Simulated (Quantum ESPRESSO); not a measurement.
## Sensitivity of a calculation on YP2Pd2 (I4/mmm, 5 atoms in the cell) to its settings

```cif
data_P4Pd4Y2
_chemical_formula_sum 'Y2 P4 Pd4'
_space_group_name_H-M_alt 'I4/mmm'
_space_group_IT_number 139
_space_group_name_Hall '-I 4 2'
_cell_length_a 4.08549
_cell_length_b 4.08549
_cell_length_c 9.85705
_cell_angle_alpha 90.000
_cell_angle_beta 90.000
_cell_angle_gamma 90.000
loop_
_atom_site_label
_atom_site_type_symbol
_atom_site_symmetry_multiplicity
_atom_site_Wyckoff_symbol
_atom_site_fract_x
_atom_site_fract_y
_atom_site_fract_z
_atom_site_occupancy
Y1 Y 2 a 0.00000 0.00000 0.00000 1
P1 P 4 e 0.00000 0.00000 0.38944 1
Pd1 Pd 4 d 0.00000 0.50000 0.25000 1
```
(The calculation used a cell of 5 atoms; values per cell refer to that cell.)

Base run A: LDA (PZ), GBRV 1.5 ultrasoft (LDA) pseudopotentials run with Quantum ESPRESSO, self-consistent single point.

Its settings: ecutwfc = 40 Ry; ecutrho = 320 Ry; occupations = smearing; smearing = gaussian; degauss = 0.0036749 Ry; potentials = {Y: y_lda_v1.4.uspp.F.UPF, P: p_lda_v1.5.uspp.F.UPF, Pd: pd_lda_v1.4.uspp.F.UPF}; K_POINTS = automatic 8 8 8 0 0 0; conv_thr = 1e-10 Ry.

The starting cell comes from a database of computed structures (which also holds hypothetical and non-ambient phases and stackings), without a prior relaxation at this level. Spin polarisation is off; with an odd number of electrons in the cell that forces a metal, and a magnetic state may lie lower. In the base run, with a pressure of about -7 GPa the cell is away from its equilibrium volume at this level.

ΔF is the free energy per atom less that of run A. A dash stands where there is no value to compare (another energy zero or no entropy term, no result, no spin, no clean gap, or a mesh too coarse for one). Total energies depend on the potentials, the functional and any Hubbard or dispersion term, so they are compared only between runs that share all of them.

Runs:
- B: pseudopotentials: {Y: y_lda_v1.4.uspp.F.UPF, P: p_lda_v1.5.uspp.F.UPF, Pd: pd_lda_v1.4.uspp.F.UPF} → {Y: y_pbe_v1.4.uspp.F.UPF, P: p_pbe_v1.5.uspp.F.UPF, Pd: pd_pbe_v1.4.uspp.F.UPF}; input_dft: default → vdw-df2 [vdW-DF2]
- C: degauss: 0.0036749 Ry → 0.000734986 Ry
- D: ecutwfc: 40 Ry → 85 Ry; ecutrho: 320 Ry → default; pseudopotentials: {Y: y_lda_v1.4.uspp.F.UPF, P: p_lda_v1.5.uspp.F.UPF, Pd: pd_lda_v1.4.uspp.F.UPF} → {Y: Y.upf, P: P.upf, Pd: Pd.upf}; input_dft: default → pz [LDA (PZ) on PseudoDojo fully relativistic norm-conserving potentials made for PBE]
- E: ecutwfc: 40 Ry → 28 Ry; ecutrho: 320 Ry → 224 Ry
- F: ecutrho: 320 Ry → 80 Ry
- G: K_POINTS: automatic 8 8 8 0 0 0 → automatic 8 8 8 1 0 0
- H: mixing_ndim: default → 20
- I: ecutwfc: 40 Ry → 85 Ry; ecutrho: 320 Ry → default; pseudopotentials: {Y: y_lda_v1.4.uspp.F.UPF, P: p_lda_v1.5.uspp.F.UPF, Pd: pd_lda_v1.4.uspp.F.UPF} → {Y: Y.upf, P: P.upf, Pd: Pd.upf} [LDA (PW92) on PseudoDojo standard norm-conserving potentials made for LDA, so not the files of run D despite the same names]
- J: mixing_beta: default → 0.2; mixing_mode: default → local-TF

```
run  ΔF (meV/atom)  pressure (GPa)  largest force (eV/Å)  k-points  valence electrons
---  -------------  --------------  --------------------  --------  -----------------
A             0.00           -6.92                 0.409        59                 53
B                –           13.94                 0.512        59                 53
C             0.26           -6.96                 0.403        59                 53
D                –           -5.65                 0.541        59                 57
E            348.0          -33.81                 0.422        59                 53
F            -11.1           -5.71                 0.412        59                 53
G             1.22           -6.80                 0.457        90                 53
H             0.00           -6.93                 0.409        59                 53
I                –           -7.28                 0.438        59                 57
J             0.00           -6.92                 0.409        59                 53
```

Run G against A: The free energy rises by 1.2 meV/atom, the pressure goes from -6.92 to -6.80 GPa and the largest force goes from 0.409 to 0.457 eV/Å.

Run B against A: The pressure goes from -6.92 to 13.94 GPa and the largest force goes from 0.409 to 0.512 eV/Å.
